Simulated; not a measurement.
The parent structure is RbBr in the rock salt structure (space group Fm-3m, No. 225; a = 6.843 Å). Axes: x, y, z lie along the cube axes.

Structures relaxed with PBEsol (plane waves to 420 eV, PAW, no SOC).

Base:

Simulated powder pattern, Co Kα, λ = 1.79026 Å (kinematic, ideal powder, no thermal factors, no anomalous dispersion; the 10 strongest lines at most, above 2 %, up to 2θ = 90°):

```json
[
 {"2θ (°)": "30.33", "I/Imax (%)": "100", "hkl": "(200)"},
 {"2θ (°)": "43.43", "I/Imax (%)": "75", "hkl": "(220)"},
 {"2θ (°)": "53.89", "I/Imax (%)": "27", "hkl": "(222)"},
 {"2θ (°)": "63.10", "I/Imax (%)": "12", "hkl": "(400)"},
 {"2θ (°)": "71.60", "I/Imax (%)": "35", "hkl": "(420)"},
 {"2θ (°)": "79.70", "I/Imax (%)": "26", "hkl": "(422)"}
]
```

After one change:

Simulated powder pattern, Co Kα, λ = 1.79026 Å (kinematic, ideal powder, no thermal factors, no anomalous dispersion; the 10 strongest lines at most, above 2 %, up to 2θ = 90°):

```json
[
 {"2θ (°)": "30.34", "I/Imax (%)": "100"},
 {"2θ (°)": "42.66", "I/Imax (%)": "13"},
 {"2θ (°)": "43.44", "I/Imax (%)": "50"},
 {"2θ (°)": "44.22", "I/Imax (%)": "12"},
 {"2θ (°)": "53.24", "I/Imax (%)": "14"},
 {"2θ (°)": "54.57", "I/Imax (%)": "13"},
 {"2θ (°)": "71.61", "I/Imax (%)": "12"},
 {"2θ (°)": "71.63", "I/Imax (%)": "12"},
 {"2θ (°)": "78.65", "I/Imax (%)": "9.0"},
 {"2θ (°)": "80.83", "I/Imax (%)": "8.5"}
]
```

### Question
What was done to the base?
(A) tensor shear ε_xy = +1.71 %
(B) tensor shear ε_xy = +0.86 %
(C) tensor shear ε_xy = +2.00 %
(D) tensor shear ε_xy = +1.43 %

### Answer
A, tensor shear ε_xy = +1.71 %. Its volume per atom is 40.05 Å³ against 40.06 Å³, and its space group is Immm (No. 71).

The cells carry an imposed strain or load. No phonon test of stability was made.

The program is a first-principles code.
